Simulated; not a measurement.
An H-capped Ge nanowire along [112], 10 atoms a period besides the caps, relaxed period 7.165 Å, atoms relaxed at each strain.

| strain | energy (meV a period) | axial force (nN) |
|---|---|---|
| -0.015 | +8.3 | -0.25 |
| +0.015 | +7.3 | +0.23 |

Computed with PBE (plane waves to 420 eV, PAW). Mesh 1×1×6. No spin polarisation. Periodic along z alone, with about 11 Å of vacuum beside it. An idealised model, cut from the bulk lattice. One short period holds its shape; lower forms weren't sought. Values not marked SOC lack spin–orbit coupling. Buckling under compression is shut out by the short period. Energies are free energies at a Fermi–Dirac width of 0.02 eV, from the unstrained cell.

Largest distance between nuclei across the axis 7.5 Å.

Work out the axial stiffness dF/dε in two ways, and what it means for a modulus.

From the forces: (+0.23 − (-0.25))/0.030 = 16.0 nN. From the energies: (E₊ + E₋)/(ε² c) = 0.0156 eV/(0.015² × 7.165 Å) = 9.68 eV/Å = 15.5 nN. The two agree to within 4 %. A modulus needs an area, which is a convention at this size: a disc as wide as the nuclei (7.5 Å) gives 36 GPa, one 2.5 Å wider 20 GPa.
